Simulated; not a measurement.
Cell and atoms of amorphous Si24O59P4Na2: The frame is taken from the quench, at a set temperature of 300 K (mean kinetic temperature of the stretch 339 K), run with the CHGNet potential and a short-range wall. O atoms were pushed apart under 1.9 Å during the dynamics, to hinder bonds among them. The volume is set by the preparation, not predicted. It is a model cell: composition and starting density were chosen by hand, and all elements were melted together. The stretch lasted under a few ps.

```xyz
89
Lattice="10.9959 0.0000 0.0000 0.0000 10.9959 0.0000 0.0000 0.0000 10.9959" Properties=species:S:1:pos:R:3 pbc="T T T"
Si     5.8906     2.3825     0.5388
Si     5.3402     7.6528     0.0270
Si     2.5107     7.7882     0.9431
Si    10.8384     0.9891     2.7515
Si     3.6184     6.3481     5.9786
Si     2.4666     3.7782     4.6799
Si     8.4154     0.3193     3.9964
Si    10.7658     9.9323     4.6883
Si     0.0477     8.4942    10.7473
Si     4.2402     2.0104     2.9712
Si     5.9779    10.5277     9.9785
Si     9.9618     4.5520    10.8751
Si     5.4132    10.5524     4.5386
Si    10.8466     4.3072     3.0586
Si     3.0479     2.1850     0.2879
Si     0.1604     7.3305     2.6673
Si     4.1532    10.9594     7.3303
Si     1.8119     4.2920     9.6972
Si     7.0096     5.2036    10.4283
Si     8.9863    10.1387     9.2925
Si     4.5336     5.8520     8.8340
Si     1.6946    10.6136     0.5160
Si    10.2592     1.1027     7.4769
Si     1.9969     2.1142     7.2632
O      6.3881     0.8270    10.9308
O      4.0507     7.2245     0.8797
O      0.7020     0.2267     1.6226
O      2.7896     5.0583     5.6155
O     10.7860     2.6267     2.5864
O      9.9223     3.9547     4.5219
O      5.6084     2.1892     2.0837
O      7.3616    10.0639     9.1620
O      3.8734     3.1824     4.0347
O      0.7132     9.3331     5.9769
O      6.3102     7.1155     2.8408
O      5.2190     0.0283     6.0639
O      6.8175     7.3040     5.3711
O      9.6363    10.6308     7.8166
O     10.3184     4.8405     1.3965
O      4.9040     7.3420     9.3848
O      4.4771     5.9234     7.2370
O      0.8850     0.9320     7.4385
O     10.8845     8.6117     3.6085
O      4.5585     6.6949     4.7411
O      2.7628     9.3156     4.5619
O      6.6929     3.8322     0.3871
O      9.6038     2.1310     8.5385
O      1.7180     7.1718     2.2491
O      3.1298     5.3819     9.5535
O      0.4606     1.8107    10.2051
O      3.4110     1.3812     7.5581
O      2.4002     7.4952     6.2585
O     10.0084     1.9498     6.0685
O      9.2641     0.4230    10.3741
O      4.3389     0.5441     3.6754
O      6.0068     5.0763     9.1214
O      5.1863     8.9925     4.2957
O      9.3089     0.3799     2.6709
O      8.2540     1.8891     4.4469
O      6.6319     6.6215     0.0647
O      1.8897     2.5934     5.6864
O     10.5447     6.0097     3.3605
O      9.3463     2.9984    10.8192
O      4.5163     2.5531    10.7219
O     10.3656     8.0051     1.1678
O      0.2750     4.8163     9.9508
O      0.7141     9.9431    10.4525
O      7.9407     3.7542     6.0706
O      2.9979     1.9796     1.8961
O      1.7877     3.3380     8.4263
O      1.4765     4.2218     3.5473
O      6.9231    10.8316     4.0533
O      2.6831     9.4434     1.0214
O      4.9001    10.5632     8.7434
O      2.1692     3.5318     0.1125
O      9.1924    10.2719     5.0866
O      0.4711     0.2858     4.0695
O      9.7625     8.7253     9.7388
O      1.4419     7.5455    10.6620
O      3.0635     9.7791     7.0668
O      5.7427     9.2697     0.1232
O      8.6855     5.3971    10.1985
O      2.7086     0.6802    10.7709
P      5.8498     7.5248     4.2629
P      8.9919     3.0067     5.3274
P      2.2544     9.0140     5.8673
P     10.0361     1.8212    10.0412
Na     8.2130     7.6143     1.7843
Na     7.3483     5.8578     6.9077
```

Level of theory: PBE, scalar-relativistic without spin-orbit coupling (plane waves to 420 eV, PAW). Sampling: the zone centre alone; Fermi-Dirac width 0.02 eV; no spin polarisation.

Task: What static pressure (without the ions' kinetic part) does the frame have on this sampling and cutoff?

Result: -0.34 GPa

Task: Give the DFT forces beside those of the CHGNet potential, and the mean absolute difference of the components.

Result: 
```json
[
 {"atom": "Si1", "Fx": "0.79", "Fy": "-0.71", "Fz": "-1.72", "Fx CHGNet": "0.90", "Fy CHGNet": "-0.87", "Fz CHGNet": "-1.67"},
 {"atom": "Si2", "Fx": "-0.03", "Fy": "0.88", "Fz": "-2.79", "Fx CHGNet": "0.23", "Fy CHGNet": "0.98", "Fz CHGNet": "-2.75"},
 {"atom": "Si3", "Fx": "-0.36", "Fy": "0.99", "Fz": "0.11", "Fx CHGNet": "-0.33", "Fy CHGNet": "0.91", "Fz CHGNet": "0.03"},
 {"atom": "Si4", "Fx": "0.78", "Fy": "1.84", "Fz": "-1.44", "Fx CHGNet": "0.61", "Fy CHGNet": "1.72", "Fz CHGNet": "-1.36"},
 {"atom": "Si5", "Fx": "-1.49", "Fy": "0.81", "Fz": "-1.20", "Fx CHGNet": "-1.60", "Fy CHGNet": "0.86", "Fz CHGNet": "-1.04"},
 {"atom": "Si6", "Fx": "1.17", "Fy": "-0.81", "Fz": "0.82", "Fx CHGNet": "1.11", "Fy CHGNet": "-0.84", "Fz CHGNet": "0.87"},
 {"atom": "Si7", "Fx": "0.10", "Fy": "0.24", "Fz": "1.85", "Fx CHGNet": "0.08", "Fy CHGNet": "0.07", "Fz CHGNet": "1.74"},
 {"atom": "Si8", "Fx": "1.29", "Fy": "-2.23", "Fz": "-0.77", "Fx CHGNet": "1.05", "Fy CHGNet": "-2.12", "Fz CHGNet": "-0.51"},
 {"atom": "Si9", "Fx": "0.59", "Fy": "-0.33", "Fz": "-0.11", "Fx CHGNet": "0.63", "Fy CHGNet": "-0.40", "Fz CHGNet": "-0.07"},
 {"atom": "Si10", "Fx": "-0.79", "Fy": "-0.95", "Fz": "0.02", "Fx CHGNet": "-0.78", "Fy CHGNet": "-0.95", "Fz CHGNet": "0.10"},
 {"atom": "Si11", "Fx": "0.97", "Fy": "-0.79", "Fz": "0.54", "Fx CHGNet": "0.97", "Fy CHGNet": "-0.90", "Fz CHGNet": "0.61"},
 {"atom": "Si12", "Fx": "-0.17", "Fy": "-0.22", "Fz": "-0.06", "Fx CHGNet": "-0.16", "Fy CHGNet": "0.04", "Fz CHGNet": "-0.16"},
 {"atom": "Si13", "Fx": "-1.57", "Fy": "1.62", "Fz": "-1.37", "Fx CHGNet": "-1.52", "Fy CHGNet": "1.80", "Fz CHGNet": "-1.31"},
 {"atom": "Si14", "Fx": "-0.05", "Fy": "-0.55", "Fz": "-0.41", "Fx CHGNet": "-0.06", "Fy CHGNet": "-0.53", "Fz CHGNet": "-0.58"},
 {"atom": "Si15", "Fx": "-0.60", "Fy": "-0.23", "Fz": "0.86", "Fx CHGNet": "-0.61", "Fy CHGNet": "-0.20", "Fz CHGNet": "0.59"},
 {"atom": "Si16", "Fx": "-0.42", "Fy": "0.90", "Fz": "-0.72", "Fx CHGNet": "-0.67", "Fy CHGNet": "1.02", "Fz CHGNet": "-0.59"},
 {"atom": "Si17", "Fx": "0.96", "Fy": "-0.16", "Fz": "0.08", "Fx CHGNet": "1.05", "Fy CHGNet": "-0.08", "Fz CHGNet": "0.04"},
 {"atom": "Si18", "Fx": "0.94", "Fy": "0.43", "Fz": "1.26", "Fx CHGNet": "0.82", "Fy CHGNet": "0.54", "Fz CHGNet": "1.22"},
 {"atom": "Si19", "Fx": "0.62", "Fy": "-2.26", "Fz": "0.33", "Fx CHGNet": "0.87", "Fy CHGNet": "-2.23", "Fz CHGNet": "0.20"},
 {"atom": "Si20", "Fx": "0.56", "Fy": "0.55", "Fz": "-0.62", "Fx CHGNet": "0.26", "Fy CHGNet": "0.35", "Fz CHGNet": "-0.64"},
 {"atom": "Si21", "Fx": "0.14", "Fy": "0.67", "Fz": "1.29", "Fx CHGNet": "0.19", "Fy CHGNet": "0.58", "Fz CHGNet": "1.30"},
 {"atom": "Si22", "Fx": "0.96", "Fy": "1.68", "Fz": "0.02", "Fx CHGNet": "0.91", "Fy CHGNet": "1.61", "Fz CHGNet": "-0.07"},
 {"atom": "Si23", "Fx": "0.62", "Fy": "-0.19", "Fz": "-1.93", "Fx CHGNet": "0.54", "Fy CHGNet": "-0.13", "Fz CHGNet": "-1.89"},
 {"atom": "Si24", "Fx": "-0.11", "Fy": "1.04", "Fz": "0.13", "Fx CHGNet": "-0.06", "Fy CHGNet": "1.07", "Fz CHGNet": "0.13"},
 {"atom": "O25", "Fx": "-0.42", "Fy": "1.18", "Fz": "-0.27", "Fx CHGNet": "-0.54", "Fy CHGNet": "1.24", "Fz CHGNet": "-0.29"},
 {"atom": "O26", "Fx": "-1.03", "Fy": "-0.23", "Fz": "0.45", "Fx CHGNet": "-0.99", "Fy CHGNet": "-0.17", "Fz CHGNet": "0.49"},
 {"atom": "O27", "Fx": "0.12", "Fy": "0.35", "Fz": "-0.24", "Fx CHGNet": "0.14", "Fy CHGNet": "0.32", "Fz CHGNet": "-0.30"},
 {"atom": "O28", "Fx": "-0.73", "Fy": "-1.08", "Fz": "-0.20", "Fx CHGNet": "-0.71", "Fy CHGNet": "-1.13", "Fz CHGNet": "-0.29"},
 {"atom": "O29", "Fx": "-0.05", "Fy": "-1.20", "Fz": "0.13", "Fx CHGNet": "-0.11", "Fy CHGNet": "-1.16", "Fz CHGNet": "0.12"},
 {"atom": "O30", "Fx": "-0.26", "Fy": "-0.16", "Fz": "-0.24", "Fx CHGNet": "-0.20", "Fy CHGNet": "-0.13", "Fz CHGNet": "-0.31"},
 {"atom": "O31", "Fx": "0.31", "Fy": "0.29", "Fz": "1.56", "Fx CHGNet": "0.29", "Fy CHGNet": "0.29", "Fz CHGNet": "1.57"},
 {"atom": "O32", "Fx": "0.72", "Fy": "-0.30", "Fz": "0.36", "Fx CHGNet": "0.68", "Fy CHGNet": "-0.22", "Fz CHGNet": "0.32"},
 {"atom": "O33", "Fx": "0.07", "Fy": "0.28", "Fz": "0.20", "Fx CHGNet": "0.06", "Fy CHGNet": "0.35", "Fz CHGNet": "0.21"},
 {"atom": "O34", "Fx": "-1.03", "Fy": "0.55", "Fz": "0.42", "Fx CHGNet": "-0.87", "Fy CHGNet": "0.58", "Fz CHGNet": "0.27"},
 {"atom": "O35", "Fx": "-0.88", "Fy": "1.04", "Fz": "1.66", "Fx CHGNet": "-0.85", "Fy CHGNet": "1.00", "Fz CHGNet": "1.89"},
 {"atom": "O36", "Fx": "-0.43", "Fy": "-0.05", "Fz": "1.79", "Fx CHGNet": "-0.44", "Fy CHGNet": "-0.08", "Fz CHGNet": "1.74"},
 {"atom": "O37", "Fx": "0.95", "Fy": "0.49", "Fz": "0.50", "Fx CHGNet": "1.01", "Fy CHGNet": "0.40", "Fz CHGNet": "0.63"},
 {"atom": "O38", "Fx": "-0.51", "Fy": "-0.17", "Fz": "0.83", "Fx CHGNet": "-0.53", "Fy CHGNet": "-0.29", "Fz CHGNet": "0.95"},
 {"atom": "O39", "Fx": "0.25", "Fy": "-0.64", "Fz": "1.16", "Fx CHGNet": "0.26", "Fy CHGNet": "-0.57", "Fz CHGNet": "1.40"},
 {"atom": "O40", "Fx": "-0.30", "Fy": "0.75", "Fz": "1.32", "Fx CHGNet": "-0.33", "Fy CHGNet": "0.86", "Fz CHGNet": "1.25"},
 {"atom": "O41", "Fx": "0.81", "Fy": "0.00", "Fz": "0.79", "Fx CHGNet": "0.87", "Fy CHGNet": "-0.04", "Fz CHGNet": "0.80"},
 {"atom": "O42", "Fx": "-0.62", "Fy": "0.34", "Fz": "0.37", "Fx CHGNet": "-0.60", "Fy CHGNet": "0.33", "Fz CHGNet": "0.51"},
 {"atom": "O43", "Fx": "-0.70", "Fy": "1.61", "Fz": "1.36", "Fx CHGNet": "-0.57", "Fy CHGNet": "1.65", "Fz CHGNet": "1.42"},
 {"atom": "O44", "Fx": "-0.23", "Fy": "0.07", "Fz": "-1.13", "Fx CHGNet": "-0.11", "Fy CHGNet": "0.08", "Fz CHGNet": "-1.08"},
 {"atom": "O45", "Fx": "0.52", "Fy": "0.84", "Fz": "-2.23", "Fx CHGNet": "0.49", "Fy CHGNet": "0.79", "Fz CHGNet": "-1.98"},
 {"atom": "O46", "Fx": "0.59", "Fy": "0.38", "Fz": "-0.94", "Fx CHGNet": "0.59", "Fy CHGNet": "0.54", "Fz CHGNet": "-0.99"},
 {"atom": "O47", "Fx": "-0.33", "Fy": "0.59", "Fz": "0.79", "Fx CHGNet": "-0.29", "Fy CHGNet": "0.49", "Fz CHGNet": "0.86"},
 {"atom": "O48", "Fx": "0.80", "Fy": "-0.03", "Fz": "-0.39", "Fx CHGNet": "0.67", "Fy CHGNet": "0.04", "Fz CHGNet": "-0.47"},
 {"atom": "O49", "Fx": "-0.61", "Fy": "-0.84", "Fz": "-0.69", "Fx CHGNet": "-0.53", "Fy CHGNet": "-0.91", "Fz CHGNet": "-0.70"},
 {"atom": "O50", "Fx": "2.15", "Fy": "-0.59", "Fz": "0.38", "Fx CHGNet": "1.85", "Fy CHGNet": "-0.57", "Fz CHGNet": "0.34"},
 {"atom": "O51", "Fx": "0.41", "Fy": "0.35", "Fz": "-0.08", "Fx CHGNet": "0.38", "Fy CHGNet": "0.31", "Fz CHGNet": "-0.07"},
 {"atom": "O52", "Fx": "0.60", "Fy": "-0.58", "Fz": "0.73", "Fx CHGNet": "0.73", "Fy CHGNet": "-0.51", "Fz CHGNet": "0.65"},
 {"atom": "O53", "Fx": "-0.77", "Fy": "0.72", "Fz": "0.33", "Fx CHGNet": "-0.85", "Fy CHGNet": "0.73", "Fz CHGNet": "0.31"},
 {"atom": "O54", "Fx": "0.46", "Fy": "0.80", "Fz": "-0.26", "Fx CHGNet": "0.55", "Fy CHGNet": "0.71", "Fz CHGNet": "-0.34"},
 {"atom": "O55", "Fx": "1.29", "Fy": "-0.73", "Fz": "0.63", "Fx CHGNet": "1.29", "Fy CHGNet": "-0.81", "Fz CHGNet": "0.61"},
 {"atom": "O56", "Fx": "0.07", "Fy": "-0.58", "Fz": "-0.26", "Fx CHGNet": "-0.07", "Fy CHGNet": "-0.74", "Fz CHGNet": "-0.33"},
 {"atom": "O57", "Fx": "0.67", "Fy": "-1.03", "Fz": "-0.48", "Fx CHGNet": "0.74", "Fy CHGNet": "-1.23", "Fz CHGNet": "-0.51"},
 {"atom": "O58", "Fx": "-0.50", "Fy": "-0.46", "Fz": "-0.97", "Fx CHGNet": "-0.29", "Fy CHGNet": "-0.29", "Fz CHGNet": "-0.97"},
 {"atom": "O59", "Fx": "0.29", "Fy": "1.10", "Fz": "0.08", "Fx CHGNet": "0.35", "Fy CHGNet": "1.07", "Fz CHGNet": "0.08"},
 {"atom": "O60", "Fx": "-0.09", "Fy": "1.36", "Fz": "1.86", "Fx CHGNet": "-0.14", "Fy CHGNet": "1.40", "Fz CHGNet": "1.97"},
 {"atom": "O61", "Fx": "0.21", "Fy": "0.54", "Fz": "0.89", "Fx CHGNet": "0.27", "Fy CHGNet": "0.61", "Fz CHGNet": "0.86"},
 {"atom": "O62", "Fx": "0.42", "Fy": "0.42", "Fz": "0.27", "Fx CHGNet": "0.38", "Fy CHGNet": "0.44", "Fz CHGNet": "0.20"},
 {"atom": "O63", "Fx": "-0.21", "Fy": "-0.98", "Fz": "-0.19", "Fx CHGNet": "-0.15", "Fy CHGNet": "-0.98", "Fz CHGNet": "-0.27"},
 {"atom": "O64", "Fx": "-0.20", "Fy": "0.46", "Fz": "-0.78", "Fx CHGNet": "-0.21", "Fy CHGNet": "0.43", "Fz CHGNet": "-0.81"},
 {"atom": "O65", "Fx": "0.36", "Fy": "-0.82", "Fz": "1.28", "Fx CHGNet": "0.43", "Fy CHGNet": "-0.90", "Fz CHGNet": "1.30"},
 {"atom": "O66", "Fx": "0.24", "Fy": "0.56", "Fz": "-0.78", "Fx CHGNet": "0.24", "Fy CHGNet": "0.43", "Fz CHGNet": "-0.74"},
 {"atom": "O67", "Fx": "-0.64", "Fy": "-0.08", "Fz": "-0.63", "Fx CHGNet": "-0.54", "Fy CHGNet": "0.17", "Fz CHGNet": "-0.63"},
 {"atom": "O68", "Fx": "0.70", "Fy": "-0.05", "Fz": "0.53", "Fx CHGNet": "0.61", "Fy CHGNet": "-0.02", "Fz CHGNet": "0.58"},
 {"atom": "O69", "Fx": "0.77", "Fy": "0.08", "Fz": "1.04", "Fx CHGNet": "0.70", "Fy CHGNet": "0.07", "Fz CHGNet": "0.96"},
 {"atom": "O70", "Fx": "0.53", "Fy": "-1.44", "Fz": "-2.69", "Fx CHGNet": "0.51", "Fy CHGNet": "-1.41", "Fz CHGNet": "-2.63"},
 {"atom": "O71", "Fx": "-1.94", "Fy": "0.65", "Fz": "-1.39", "Fx CHGNet": "-1.84", "Fy CHGNet": "0.60", "Fz CHGNet": "-1.20"},
 {"atom": "O72", "Fx": "-0.45", "Fy": "-0.41", "Fz": "-0.88", "Fx CHGNet": "-0.64", "Fy CHGNet": "-0.47", "Fz CHGNet": "-0.77"},
 {"atom": "O73", "Fx": "0.25", "Fy": "-1.42", "Fz": "0.79", "Fx CHGNet": "0.29", "Fy CHGNet": "-1.54", "Fz CHGNet": "0.88"},
 {"atom": "O74", "Fx": "0.19", "Fy": "0.45", "Fz": "0.52", "Fx CHGNet": "0.11", "Fy CHGNet": "0.49", "Fz CHGNet": "0.51"},
 {"atom": "O75", "Fx": "-0.10", "Fy": "0.26", "Fz": "-0.93", "Fx CHGNet": "-0.09", "Fy CHGNet": "0.19", "Fz CHGNet": "-0.83"},
 {"atom": "O76", "Fx": "0.94", "Fy": "0.25", "Fz": "-0.87", "Fx CHGNet": "0.85", "Fy CHGNet": "0.32", "Fz CHGNet": "-1.01"},
 {"atom": "O77", "Fx": "-0.19", "Fy": "-0.44", "Fz": "1.57", "Fx CHGNet": "-0.17", "Fy CHGNet": "-0.55", "Fz CHGNet": "1.53"},
 {"atom": "O78", "Fx": "-1.39", "Fy": "0.05", "Fz": "-0.50", "Fx CHGNet": "-1.23", "Fy CHGNet": "0.00", "Fz CHGNet": "-0.54"},
 {"atom": "O79", "Fx": "-0.21", "Fy": "-0.19", "Fz": "0.04", "Fx CHGNet": "-0.26", "Fy CHGNet": "-0.16", "Fz CHGNet": "0.02"},
 {"atom": "O80", "Fx": "-1.38", "Fy": "-1.02", "Fz": "-0.55", "Fx CHGNet": "-1.34", "Fy CHGNet": "-1.03", "Fz CHGNet": "-0.62"},
 {"atom": "O81", "Fx": "-0.24", "Fy": "-0.46", "Fz": "-0.86", "Fx CHGNet": "-0.33", "Fy CHGNet": "-0.46", "Fz CHGNet": "-0.92"},
 {"atom": "O82", "Fx": "-1.17", "Fy": "-0.52", "Fz": "0.36", "Fx CHGNet": "-1.20", "Fy CHGNet": "-0.58", "Fz CHGNet": "0.33"},
 {"atom": "O83", "Fx": "-0.28", "Fy": "-0.05", "Fz": "-0.31", "Fx CHGNet": "-0.40", "Fy CHGNet": "-0.11", "Fz CHGNet": "-0.20"},
 {"atom": "P84", "Fx": "0.52", "Fy": "-0.57", "Fz": "-1.15", "Fx CHGNet": "0.26", "Fy CHGNet": "-0.48", "Fz CHGNet": "-1.49"},
 {"atom": "P85", "Fx": "-0.21", "Fy": "-1.09", "Fz": "-0.19", "Fx CHGNet": "0.07", "Fy CHGNet": "-1.14", "Fz CHGNet": "-0.30"},
 {"atom": "P86", "Fx": "0.45", "Fy": "0.24", "Fz": "1.69", "Fx CHGNet": "0.40", "Fy CHGNet": "0.15", "Fz CHGNet": "1.65"},
 {"atom": "P87", "Fx": "-3.11", "Fy": "-0.51", "Fz": "0.45", "Fx CHGNet": "-2.70", "Fy CHGNet": "-0.32", "Fz CHGNet": "0.42"},
 {"atom": "Na88", "Fx": "-0.37", "Fy": "-0.19", "Fz": "0.10", "Fx CHGNet": "-0.31", "Fy CHGNet": "-0.12", "Fz CHGNet": "0.03"},
 {"atom": "Na89", "Fx": "0.00", "Fy": "-0.34", "Fz": "-0.27", "Fx CHGNet": "-0.04", "Fy CHGNet": "-0.26", "Fz CHGNet": "-0.24"}
]
```
(forces in eV/Å)
Mean absolute difference 0.078 eV/Å against an r.m.s. DFT component of 0.87 eV/Å.
